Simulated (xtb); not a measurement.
xtb 6.7.1, GFN1-xTB: CC(C)(C)c1ccc2c(c1)oc1cc(-c3sc(-c4ccc5c(c4)oc4ccccc45)c4c3OCCO4)ccc12, 65 atoms. The geometry is a generated start, not checked to be a minimum at this level.

```yaml
method: GFN1-xTB
"--acc": 1 (default)
"--etemp (K)": 300 (default)
detailed input (--input): "none: ANC optimiser, Lindh (1995) Hessian, microcycle=20, maxdispl=1.0, hlow=0.01 (default)"
basis_functions: 214
valence_electrons: 192
```

The structure is relaxed from this start with --opt LEVEL for the levels crude, sloppy, loose, lax, normal, tight, vtight, extreme, once each. Up to the end of the extreme run atoms move by at most 1.9 Å along an axis.

What is the loosest level that ends within 1 meV of the extreme run, and how many cycles does it take?

tight: 94 cycles against 122, ending 0.42 meV above.

```csv
level,cycles,energy above the extreme run (meV),gradient norm (eV/Å)
crude,7,130,0.36
sloppy,19,44,0.22
loose,28,27,0.11
lax,41,10,0.071
normal,68,2.4,0.012
tight,94,0.42,0.0046
vtight,122,under 0.01,0.0017
extreme,122,—,0.0017
```
